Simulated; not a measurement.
Base system: MgS in the rock salt structure (space group Fm-3m, No. 225; a = 5.2297 Å). Axes: x, y, z lie along the cube axes.

The values are results of plane-wave PAW DFT at the PBE level (unnamed code 420 eV), spin-orbit coupling left out, not measurements.

Base values:

| Quantity | Value |
|---|---|
| Electron mass | 0.52 mₑ along k, 0.29 mₑ across (at X) |
| Band gap | 2.76 eV |

It is then changed as follows: the cell is stretched by 1.50 % along z with no lateral relaxation, atoms relaxed at fixed cell.

Q: What does the calculation give for the electron mass after the change?

A: The electron mass changes from 0.52 mₑ along k, 0.29 mₑ across (at X) to 0.51 mₑ along k, 0.30 mₑ across (at X).

Q: Predict the new band gap.

A: The band gap decreases by 0.10 eV, from 2.76 eV to 2.66 eV.

The cells carry an imposed strain or load. Effective masses come from finite differences of ±0.01 Å⁻¹. Along k means along the line from Γ to the band edge. Stability against distortions was not tested.
